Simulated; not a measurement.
Amorphous Si, 512 atoms, melt quenched at 100 K/ps, density 0.99 of the crystal's

Prepared with modified Tersoff potential of Kumagai et al. (Si.tersoff.mod) in LAMMPS: melt at 3000 K, cooled from 1900 to 500 K at 100 K/ps at fixed volume, minimised. Geometry as solved with PBE, support functions at accuracy medium on the grid of 420 eV run with the unnamed code.

Geometry partly relaxed: the largest remaining force component is 0.736 eV/Å.

```xyz
512
Lattice="21.95 0.00 0.00 0.00 21.95 0.00 0.00 0.00 21.95" Properties=species:S:1:pos:R:3 pbc="T T T"
Si    21.44     1.27    11.27
Si    20.73    19.01     2.91
Si     9.09    19.56    20.86
Si     7.32    16.10    12.13
Si    14.66    20.46    14.25
Si    -0.13    17.72    13.45
Si     1.07     8.75    16.74
Si    10.86     0.60     6.86
Si    12.56     4.69     3.31
Si     6.71     8.35    19.59
Si    18.68     1.83     6.78
Si     4.03    17.13     3.12
Si    21.79    21.05     2.26
Si    16.90    16.88    20.10
Si     5.68     8.56    16.01
Si     4.58    19.54    11.41
Si    14.84    11.84    17.09
Si     1.23    12.34    15.98
Si    10.41    18.15    13.93
Si    11.17    14.09    13.19
Si     4.77    -0.37    15.13
Si     6.71    20.10    18.06
Si    10.35     2.25    18.34
Si     9.73    21.17    19.28
Si    19.00     0.98     4.26
Si     7.62    15.45    14.42
Si    16.61    11.51    10.26
Si     9.04    13.91    19.10
Si    13.08     2.15    15.25
Si    19.08     9.59    12.83
Si     4.65     9.68     6.36
Si     2.06     6.57    16.59
Si    14.59     7.66     1.51
Si     9.00     2.94    10.43
Si    13.10    14.28     0.97
Si     4.56    14.46    17.04
Si     8.60     1.33    21.83
Si    18.81     5.81     6.20
Si    18.03    18.93    19.91
Si     2.86    19.44     0.34
Si    13.14     8.23     5.19
Si    11.31    14.77     5.00
Si     2.00    11.57    19.67
Si     6.40    11.80    15.98
Si    11.88    15.60    17.59
Si    14.60    17.36    17.04
Si    16.00     2.57    17.86
Si    20.01    20.40     6.74
Si    12.10    17.33     8.20
Si     8.49    15.92     0.56
Si    20.79     2.83     7.35
Si    11.63    10.88    12.96
Si     3.23     0.49     7.20
Si     1.62     3.90    14.02
Si     2.19    14.93     0.48
Si    14.49    14.02    14.69
Si    15.41     4.07    20.99
Si     3.66    20.48    20.28
Si    21.50     0.25    13.39
Si    11.64     9.79    19.85
Si     6.23    13.05    21.53
Si     2.39     9.81     5.37
Si    14.64    13.74    12.25
Si     5.85    14.55     1.39
Si     4.55     6.14    12.96
Si     9.80    12.20     0.44
Si     9.54    10.64    11.92
Si     0.87     1.33     7.58
Si    16.85     6.65    12.76
Si     0.47    15.93    10.22
Si    16.81     2.93    11.08
Si    16.84     4.71     3.19
Si    18.69     0.82     1.79
Si    17.07    14.06    14.61
Si    11.21    21.83     4.65
Si     9.03     5.59    12.85
Si     1.55    20.65    19.24
Si    20.54    10.49    21.88
Si    14.20    18.97    20.83
Si    17.18     6.67     4.69
Si    11.12    17.80    17.92
Si    20.92    15.05     8.62
Si    10.22    18.54    11.58
Si    13.22    18.43    18.69
Si     2.35    15.18    13.80
Si    12.16    15.45     2.82
Si    13.49    18.77     4.65
Si    17.51     0.22     8.21
Si    11.75    12.86     9.54
Si     3.23     7.69    10.12
Si    15.54     9.67    17.61
Si    10.73    15.94    14.49
Si    20.90    16.03    17.00
Si     2.77    16.72    20.82
Si     9.73     5.16    20.81
Si     8.14     7.01    21.03
Si    16.79    12.68    12.41
Si    16.21    22.20    13.87
Si    12.36     6.00     5.33
Si    10.06     4.35     7.35
Si    20.25    21.48     0.46
Si    13.88     0.65     9.59
Si    12.14    12.18     0.94
Si     8.18    10.09    18.90
Si    11.78    16.96    10.63
Si    12.11     8.18    10.93
Si    17.08     7.49    20.37
Si     0.04    21.54     6.19
Si     8.58     1.32    19.51
Si    14.16    20.22     3.00
Si    14.85     6.14    13.86
Si    14.25     6.39     9.31
Si     6.48     0.32     9.77
Si     7.69     9.82    15.49
Si     3.45    13.36     8.83
Si     4.56    11.19     2.39
Si    15.59    20.66    17.67
Si     4.58     2.35    12.07
Si     9.20     3.55     0.56
Si    13.27    15.94    15.66
Si    16.52    17.16     5.95
Si     4.66     1.51     8.79
Si    17.35     9.00    16.27
Si    18.98    19.80    14.17
Si     1.44     2.90    18.44
Si     4.68    16.70    17.89
Si     1.01    18.08    21.59
Si    12.31     5.71    10.70
Si     4.26    11.22    19.07
Si    19.12    17.86    10.67
Si    17.83    16.15    11.89
Si    19.85     4.12    18.52
Si    20.66     4.11     5.35
Si    21.62     3.61    17.11
Si    19.01     7.57    17.24
Si    17.86    18.22    15.54
Si    19.93    19.32    21.36
Si    18.54    10.11    10.49
Si     5.48    19.34    14.73
Si     1.79     4.14    10.26
Si    15.07    14.37    19.30
Si    13.60    13.26     8.09
Si     6.59     2.53    18.73
Si    13.45    15.96    19.95
Si    18.23    17.02     4.31
Si     3.39     8.34    21.68
Si    16.23    21.21     6.46
Si    18.29    10.59     0.68
Si     9.62    10.46    20.77
Si     7.24    18.50     9.10
Si     9.09     2.26     6.94
Si    18.11    11.20     4.72
Si     0.59    15.80     2.11
Si     0.66    19.83    10.44
Si    11.13    20.57    10.72
Si    14.79     8.91     3.52
Si    19.77    15.22     4.89
Si     8.78     5.19     9.15
Si    21.60    14.48     6.33
Si     6.80     6.23     0.83
Si    18.24    20.90     5.20
Si    17.13     8.77    13.83
Si     7.27    13.72     3.21
Si     8.68    19.66     7.63
Si    21.81     9.33     1.41
Si    21.36     1.75    15.71
Si    12.62     7.70    20.44
Si     5.60     3.15    20.78
Si    19.45     7.60     7.80
Si     6.38     4.81    17.68
Si    18.98     4.24    21.78
Si    21.19    12.71    21.58
Si    12.96     1.43     7.55
Si    13.50     0.31     4.00
Si     5.35     7.29     6.72
Si    21.05     6.40     9.05
Si     1.26     1.84     9.87
Si     6.91     3.92     0.67
Si     7.28     8.92     9.82
Si    12.11    21.68    19.43
Si    18.21    -0.10    15.08
Si    14.46     1.62     2.32
Si    18.58     3.25    12.82
Si    19.60     1.50    14.14
Si     9.95    21.33     8.71
Si    11.93     4.00    14.29
Si     6.49    21.83    -0.02
Si     8.61     5.01    16.92
Si    10.57    20.19     0.80
Si     0.76    12.99    18.24
Si     0.94    14.43    11.99
Si     5.49    12.52     4.21
Si    10.97    14.70    10.89
Si    16.60     6.43    10.26
Si     9.03     8.06     6.71
Si     9.83     7.50    13.93
Si     6.47     3.25    14.75
Si     4.93    18.49     1.31
Si    14.66     1.02     5.96
Si    19.15    20.68     8.85
Si     3.96     0.72     5.01
Si     6.63     3.48    11.33
Si    15.75    14.04    16.92
Si    17.10     8.97     3.96
Si     8.65    11.80     2.48
Si    14.67    19.72    12.00
Si    19.45    16.97     8.45
Si    15.90    12.43     8.20
Si    15.01    16.91    21.49
Si     0.77     5.64     1.56
Si     9.69    18.69    16.16
Si    18.24    12.22     2.39
Si    16.93     0.53    17.13
Si     2.66    20.91    11.68
Si    16.37    19.77     2.19
Si     1.60    16.78     4.03
Si    11.65     9.45     3.55
Si     9.75     0.99    16.31
Si    11.81    14.65    21.01
Si    21.63    12.51     4.84
Si    13.98    16.77     3.52
Si     6.73    19.91    20.50
Si    12.24     3.66     8.01
Si     0.52     5.63     5.39
Si     4.51     0.95    20.98
Si     8.85    20.78    17.13
Si     8.95    13.52    13.97
Si    15.70     5.83    19.31
Si     8.95    14.68     4.72
Si     3.27     1.01    10.65
Si    14.59    11.74     4.82
Si     4.04     5.30     7.19
Si     5.85    13.97    15.11
Si     6.30     0.62     5.33
Si     8.37     9.19    13.33
Si    21.67    11.98    14.18
Si    18.83    13.90    11.67
Si     3.70     2.91     2.16
Si     0.56    10.20    12.70
Si    21.16    14.24     3.25
Si     6.54    11.16     5.91
Si    15.07    10.95     0.95
Si     0.64    10.88    10.41
Si    12.81     1.85    11.29
Si    13.04     3.49    21.07
Si     2.42    19.42    17.26
Si     3.36    19.10     4.60
Si    10.42     9.49     7.98
Si     1.75     4.04    20.51
Si     8.59    14.51    10.82
Si    16.61    13.93     2.54
Si     9.28    16.20     2.76
Si     1.83    11.86     4.23
Si     3.22     4.26    12.16
Si     4.33    14.05    13.30
Si     7.89    18.26    11.37
Si     2.19    21.23     1.73
Si    13.26    20.58    17.70
Si     3.36    13.68     4.40
Si     8.61     3.02    15.63
Si     6.14    18.21    16.76
Si     3.24    15.51     7.66
Si     3.20     2.31    17.01
Si     7.10    16.49     7.84
Si     8.18     9.61     5.17
Si    12.73    17.94    14.33
Si    11.92     8.53    13.30
Si     5.93    10.90     0.49
Si     5.50    20.11     9.35
Si     8.04    16.07    18.75
Si    21.05     8.28    12.75
Si    10.02    11.87     7.91
Si     2.33    16.99     9.27
Si     1.10    15.33    17.65
Si    15.39    15.89    11.41
Si    19.66     3.05     1.70
Si     3.77    11.95    12.29
Si    13.61    12.53    19.06
Si    12.22    12.48    14.63
Si    15.62    17.43     1.76
Si    18.13    13.52     5.56
Si    18.37    15.17    20.50
Si    16.21    10.85     6.35
Si    20.84    13.96    13.13
Si    20.59    21.13    10.64
Si    16.59     2.18    20.10
Si    15.72    19.07    15.87
Si     8.50     1.20     8.96
Si     3.37     5.45    14.93
Si     0.17    19.91    16.44
Si    16.01     4.51    15.07
Si     8.60    16.67     6.05
Si    20.59     6.61    14.39
Si    10.24     4.55    18.56
Si     2.24    11.48     1.91
Si    18.16    16.20    14.28
Si     9.25     1.54    12.29
Si     4.58    21.00    17.49
Si     4.73     3.95    16.18
Si     2.15     9.16     1.52
Si     7.62    12.26     7.82
Si     5.44     6.87    10.64
Si     2.65    21.42    14.06
Si     1.48    19.01     8.27
Si    20.02    10.51    14.88
Si     1.03     9.05     7.22
Si    18.40    19.27     3.51
Si     9.84    15.07    16.52
Si     8.10    12.51    12.00
Si    19.23    11.08    18.87
Si     6.24    10.94     9.26
Si     5.77     1.27    13.77
Si     1.38    19.60     5.87
Si    13.32     4.93    12.65
Si     9.75     3.44    13.65
Si    21.44    17.83    11.18
Si     9.69     1.15     3.21
Si     0.45     0.77    19.03
Si     7.31    14.39     8.83
Si     5.12    16.60     6.65
Si     9.73     6.93    16.18
Si     2.45    10.37    15.71
Si    18.77    19.00    17.65
Si     1.70     1.59    14.98
Si     8.47    13.83    21.41
Si    13.54     8.64    16.97
Si     2.49     5.86     8.82
Si     2.23    17.46    13.40
Si    15.11    19.08     6.43
Si    15.27    13.36     0.74
Si     2.76     2.64     4.29
Si    21.32    19.90    14.25
Si    17.60     4.41     9.35
Si    20.05     4.23     9.22
Si    13.19    11.22    21.00
Si     4.95    18.98     6.31
Si     2.78     1.28     0.64
Si    10.36     3.48     2.80
Si    20.54    15.93    14.57
Si    20.32     5.59    20.35
Si    12.50     4.96    17.80
Si    20.95    18.29     7.16
Si     9.78     8.93    10.21
Si     4.62     1.15    18.53
Si     2.39     8.20     3.64
Si     4.48     6.35     0.23
Si     9.09    12.81    16.21
Si     5.90    12.05    11.27
Si    15.21    16.56     9.11
Si     8.08    16.88    16.38
Si     3.33     6.42    18.62
Si    18.80     3.41     3.87
Si    18.30     5.20    14.22
Si    12.95    11.71     6.46
Si    16.82     7.13     0.74
Si    13.34     7.55    14.92
Si     5.04     9.65    20.67
Si     2.74     4.76     5.32
Si    21.77    19.14    19.86
Si    16.42    16.14    17.88
Si     0.25     7.03     3.50
Si     7.55    17.27     4.02
Si    13.77    17.50    12.11
Si    16.69    13.50    20.78
Si    18.76    20.01    11.76
Si    13.52    10.88     2.82
Si    16.91     4.82     0.79
Si    17.51    16.09     2.23
Si    15.87    13.75     4.75
Si     9.41     9.13    17.07
Si    21.96     3.42     1.91
Si     6.55     8.47    12.04
Si    12.55     6.33     1.60
Si     6.23    16.61     0.21
Si     2.90     9.95    13.41
Si    18.26     8.60     1.98
Si     5.49     3.59     7.92
Si     0.39     2.62     4.07
Si    20.99    18.30    17.75
Si    14.79    15.69     5.44
Si    15.26     3.39     5.95
Si    17.43     3.90     6.98
Si     6.07     2.88     2.57
Si    12.67    20.28    15.43
Si    21.17    -0.03    17.20
Si    19.49    13.34     9.38
Si     3.62    20.18     7.91
Si     8.95     4.99     3.95
Si    22.26     4.70    12.03
Si     3.88    20.99     3.33
Si    14.72    10.31    10.94
Si     7.45    12.28    18.12
Si    20.59    12.96    19.25
Si    20.49     8.70     3.23
Si    15.19     2.38    14.23
Si     7.09     8.36     3.52
Si    16.37     0.20     1.37
Si     2.23     7.48    12.25
Si    17.69     8.27     9.18
Si     0.10     6.93    11.17
Si     0.78     6.71     7.45
Si    16.54     4.77    17.35
Si    19.30    14.68    18.27
Si    21.33     0.53     4.12
Si    12.70     9.48     7.28
Si     2.44    17.16    18.44
Si    11.60     9.96    17.47
Si     5.87     6.50     4.52
Si    13.91     5.15     7.02
Si    12.98    19.81     0.83
Si     6.91     2.71     6.19
Si    11.85     5.89    15.77
Si    20.58     9.45    19.80
Si     4.04    11.01     8.33
Si     4.75    18.33    20.50
Si    20.77     8.45    15.89
Si    14.06    18.62     8.55
Si    10.72     7.86     1.97
Si    19.93    13.61     1.40
Si    10.54    16.53    21.57
Si    18.92    21.37    17.46
Si    15.96     9.48    19.92
Si     6.72     5.00    13.14
Si     1.93    15.16     5.73
Si    10.85    12.50     5.74
Si     9.93    10.91     4.26
Si    16.23     0.84    10.07
Si    16.00     8.82     7.62
Si     7.66    19.57     3.59
Si     6.76     4.25     4.39
Si     5.63    15.98     4.42
Si    14.24    11.27    14.90
Si     5.36    13.98    10.02
Si    12.65     1.74     0.71
Si    14.64     3.10    12.08
Si     5.06    15.59    11.66
Si     6.05    20.71     2.15
Si     3.55    17.41    11.34
Si    17.27    16.22     7.95
Si     3.98     4.86    20.36
Si     0.82     2.40    -0.03
Si     1.58    12.67    21.86
Si    15.71     0.23    21.07
Si    16.06    20.20    19.95
Si    10.04     6.07     5.75
Si     3.71    14.87     2.32
Si    16.64    21.12    11.70
Si    18.54    11.04    16.61
Si    -0.19    18.10     4.90
Si    20.30    10.47     5.02
Si     4.80     8.42    13.68
Si     0.87     9.47    19.05
Si    19.00     2.55    20.14
Si     0.54     5.98    21.13
Si     1.89     7.63    20.08
Si    11.44     3.45    10.19
Si     5.54     7.05    17.95
Si    15.38     7.01     6.21
Si     7.04    20.27     5.85
Si    17.42    11.24    20.48
Si    11.95     5.62    21.42
Si    19.27     7.53    19.59
Si     3.07    19.13    14.88
Si    17.71    13.87     7.85
Si    14.75     3.65     3.59
Si    12.46     2.02    19.25
Si    13.67     6.84    18.58
Si    21.03    17.49     1.05
Si    13.42    20.36    10.11
Si     9.97    19.02     2.82
Si    13.62    15.56     7.54
Si     8.55     6.79     2.53
Si    11.55     0.32    14.79
Si    20.96     1.21    20.86
Si    14.07     8.76     9.13
Si     0.30     5.30    15.58
Si    11.26    12.19    16.76
Si    11.47    13.57    18.74
Si    11.22    19.41     4.80
Si    13.64     2.83    17.45
Si     5.48    13.32    19.19
Si    15.73    10.57    13.15
Si     5.86    15.90    19.81
Si    18.72     5.27    16.76
Si     9.88     6.48    10.78
Si     7.28     7.24     8.14
Si     2.26     9.66     9.15
Si     2.38    14.37    15.97
Si    14.29     9.04    21.53
Si     7.23     0.86     3.16
Si     4.52    10.50    16.80
Si    18.00    13.32    16.67
Si     2.08    12.74    10.75
Si    19.32    15.76     0.67
Si     7.64     9.82     1.65
Si    11.28     0.39    12.38
Si    11.38    17.45     1.65
Si    13.38    21.80    21.45
Si    10.31    18.18     6.68
Si     3.14     5.19     1.75
Si    20.66     9.66     7.25
Si     6.46     4.99     9.54
Si    20.42     3.37    11.40
Si     9.64    17.57    19.71
Si     9.26     8.71     0.29
Si     7.15     0.23    12.17
Si     6.59    19.81    12.66
Si    13.07    11.95    11.32
Si    20.39    11.07     9.28
Si    10.50     0.58     1.05
Si     4.75     9.31     3.84
Si     3.68     6.24     3.76
```
